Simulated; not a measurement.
Unnamed-code run on Ga2MgO4 (Fd-3m, 14 atoms in the cell): self-consistent single point.

Level of theory: PBE, PAW files (plane waves; the unnamed code).

The change in words: lattice scaled by 1.03. Reference geometry:
```yaml
crystal:
  lattice:
    - [0.00000, 4.17649, 4.17649]
    - [4.17649, 0.00000, 4.17649]
    - [4.17649, 4.17649, 0.00000]
  atoms:
    - { symbol: Ga, position: [0.12500, 0.12500, 0.12500] }
    - { symbol: Ga, position: [0.62500, 0.12500, 0.12500] }
    - { symbol: Ga, position: [0.12500, 0.62500, 0.12500] }
    - { symbol: Ga, position: [0.12500, 0.12500, 0.62500] }
    - { symbol: Mg, position: [0.75000, 0.75000, 0.75000] }
    - { symbol: Mg, position: [0.50000, 0.50000, 0.50000] }
    - { symbol: O, position: [0.36260, 0.36260, 0.36260] }
    - { symbol: O, position: [0.91220, 0.36260, 0.36260] }
    - { symbol: O, position: [0.36260, 0.91220, 0.36260] }
    - { symbol: O, position: [0.36260, 0.36260, 0.91220] }
    - { symbol: O, position: [0.88740, 0.88740, 0.88740] }
    - { symbol: O, position: [0.33780, 0.88740, 0.88740] }
    - { symbol: O, position: [0.88740, 0.33780, 0.88740] }
    - { symbol: O, position: [0.88740, 0.88740, 0.33780] }
```

Reference input (self-consistent single point, DFT, PBE, plane waves, PAW files): basis.ecutwfc = 420 eV; kpoints.mp_grid.grid = 4 4 4; hamiltonian.xc = pbe; hamiltonian.pseudopotentials = {kind: paw} (the program's default PAW files); scf.occupations.method = fermi_dirac; scf.occupations.width = 0.1 eV. This run's input differs from it in these lines:

Unnamed-code input:
```diff
@@ -2,20 +2,20 @@
   lattice:
-    - [0.000000, 4.176490, 4.176490]
-    - [4.176490, 0.000000, 4.176490]
-    - [4.176490, 4.176490, 0.000000]
+    - [0.000000, 4.301785, 4.301785]
+    - [4.301785, 0.000000, 4.301785]
+    - [4.301785, 4.301785, 0.000000]
   atoms:
-    - { symbol: Ga, position_ang: [1.044123, 1.044123, 1.044123] }
-    - { symbol: Ga, position_ang: [1.044123, 3.132368, 3.132368] }
-    - { symbol: Ga, position_ang: [3.132368, 1.044123, 3.132367] }
-    - { symbol: Ga, position_ang: [3.132367, 3.132367, 1.044123] }
-    - { symbol: Mg, position_ang: [6.264735, 6.264735, 6.264735] }
-    - { symbol: Mg, position_ang: [4.176490, 4.176490, 4.176490] }
-    - { symbol: O, position_ang: [3.028791, 3.028791, 3.028791] }
-    - { symbol: O, position_ang: [3.028791, 5.324189, 5.324189] }
-    - { symbol: O, position_ang: [5.324189, 3.028791, 5.324189] }
-    - { symbol: O, position_ang: [5.324189, 5.324189, 3.028791] }
-    - { symbol: O, position_ang: [7.412434, 7.412434, 7.412434] }
-    - { symbol: O, position_ang: [7.412434, 5.117036, 5.117036] }
-    - { symbol: O, position_ang: [5.117036, 7.412434, 5.117036] }
-    - { symbol: O, position_ang: [5.117036, 5.117036, 7.412434] }
+    - { symbol: Ga, position_ang: [1.075446, 1.075446, 1.075446] }
+    - { symbol: Ga, position_ang: [1.075446, 3.226339, 3.226339] }
+    - { symbol: Ga, position_ang: [3.226339, 1.075446, 3.226339] }
+    - { symbol: Ga, position_ang: [3.226339, 3.226339, 1.075446] }
+    - { symbol: Mg, position_ang: [6.452678, 6.452678, 6.452678] }
+    - { symbol: Mg, position_ang: [4.301785, 4.301785, 4.301785] }
+    - { symbol: O, position_ang: [3.119654, 3.119654, 3.119654] }
+    - { symbol: O, position_ang: [3.119654, 5.483916, 5.483916] }
+    - { symbol: O, position_ang: [5.483916, 3.119654, 5.483916] }
+    - { symbol: O, position_ang: [5.483916, 5.483916, 3.119654] }
+    - { symbol: O, position_ang: [7.634808, 7.634808, 7.634808] }
+    - { symbol: O, position_ang: [7.634808, 5.270547, 5.270547] }
+    - { symbol: O, position_ang: [5.270547, 7.634808, 5.270547] }
+    - { symbol: O, position_ang: [5.270547, 5.270547, 7.634808] }
 basis:
```

Output, abridged:

```
SCF iter   1: F=—  HF=-23531.239605 eV  |F-HF|=—  |Δ(HF+E_count)|=         —  Δρ=1.04e-1  dr2=8.23e0  ethr=3.10e-3  ⟨swp⟩=5.8  Hψ=2433  notcnv=0  defer=2
all-band conjugate gradients solve this SCF's bands
preconditioner: auto → Resta (q_TF=auto, 2.603 Å⁻¹)
SCF iter   2: F=—  HF=-23529.383356 eV  |F-HF|=—  |Δ(HF+E_count)|=    1.86e0  Δρ=4.92e-2  dr2=2.18e0  ethr=3.10e-3  ⟨swp⟩=2.1  Hψ=1180  notcnv=0  defer=52
   [... lines left out ...]
SCF iter   6: F=—  HF=-23528.773166 eV  |F-HF|=—  |Δ(HF+E_count)|=   2.09e-3  Δρ=2.98e-4  dr2=1.36e-4  ethr=2.04e-6  ⟨swp⟩=2.0  Hψ=1018  notcnv=0  defer=54
SCF iter   7: F=—  HF=-23528.773514 eV  |F-HF|=—  |Δ(HF+E_count)|=   3.48e-4  Δρ=9.24e-5  dr2=1.33e-5  ethr=1.13e-7  ⟨swp⟩=2.0  Hψ=989  notcnv=0  defer=54
SCF iter   8: F=—  HF=-23528.773528 eV  |F-HF|=—  |Δ(HF+E_count)|=   1.46e-5  Δρ=2.85e-5  dr2=1.09e-6  ethr=1.11e-8  ⟨swp⟩=2.0  Hψ=1018  notcnv=0  defer=54
SCF iter   9: F=-23528.773529 eV  HF=-23528.773529 eV  |F-HF|=5.04e-8  |Δ(HF+E_count)|=   1.09e-6  Δρ=6.19e-6  dr2=5.60e-8  ethr=8.33e-11  ⟨swp⟩=10.1  Hψ=3226  notcnv=0
SCF 1 converged in 9 iterations: F = -23528.773529 eV  dr2 = 5.60e-8
Free energy (F): -23528.773529 eV
Internal energy: -23528.773529 eV  (E = F + TS)
E sigma→0 (E₀):  -23528.773529 eV
Entropy (-TS):   -0.000001 eV (-0.000 meV/atom)
Fermi energy:    8.023751 eV
--- Forces (eV/Å), atoms counted from 1 ---
  atom   1  Ga    -0.00000000     0.00000000     0.00000000
  atom   2  Ga    -0.00000000     0.00000000    -0.00000000
  atom   3  Ga    -0.00000000    -0.00000000     0.00000000
  atom   4  Ga    -0.00000000     0.00000000    -0.00000000
  atom   5  Mg     0.00000000     0.00000000    -0.00000000
  atom   6  Mg     0.00000000     0.00000000     0.00000000
  atom   7  O      0.11238227     0.11238227     0.11238227
  atom   8  O      0.11238227    -0.11238227    -0.11238227
   [... lines left out ...]
  atom  14  O      0.11238227     0.11238227    -0.11238227
--- Stress (GPa, compression-positive) ---
       -7.429126      -0.000000      -0.000000
       -0.000000      -7.429126      -0.000000
        0.000000      -0.000000      -7.429126
  P = ⅓ Tr σ = -7.4291 GPa (-74.291 kbar)
  The stress holds the Pulay correction. Without it, at fixed plane waves, as pw.x and ABINIT print it: P = -7.8010 GPa
```

The run converged in 9 iterations. Against the reference run the free energy rises by 3.4 meV/atom, the pressure goes from 7.48 to -7.43 GPa, the largest force goes from 0.726 to 0.195 eV/Å and the gap on the mesh goes from 3.411 to 2.729 eV.

The starting cell was generated: these elements placed on a structure prototype, without a prior relaxation; it need not be a known phase or ordering of this composition. Its lattice was rescaled by a random factor within 2.5 % of one. For this run, on top of that: lattice scaled by 1.03. The unnamed code's pressure includes its estimate of the finite-basis (Pulay) stress.
